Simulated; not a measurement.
How the bulk modulus B0 of Ge₃Si (I4/mmm, No. 139, 4 atoms in the cell; start mp-1187004) moves with the method

No measured value is used here.

```tsv
level (code)	value (GPa)	cell (Å³/atom)
LDA	79.1	17.32
PBE	67.2	18.51
PBEsol	77.3	17.65
r²SCAN	61.5	18.29
```

LDA, PBE, PBEsol, r²SCAN: the bulk modulus is −V dP/dV from two relaxed cells at ±2 % in volume. LDA, PBE, PBEsol, r²SCAN: the relaxation could not lower the start's symmetry, so the cell can be a saddle point above a distorted one. Each level is taken at its own relaxed cell, and these differ in shape: r²SCAN's is clearly longer along c and shorter along a than the other three, so its bulk modulus belongs to a different geometry. Cutoffs differ between the levels. The program's density-functional and Hartree–Fock values are scalar-relativistic unless marked +SOC, with PAW data made under PBE.

The start is a Materials Project structure. This ordered, dense I4/mmm cell is hypothetical: real Si–Ge alloys have the diamond structure, with four neighbours per atom, and these values don't describe them.

The program is a quantum-chemistry and plane-wave code.
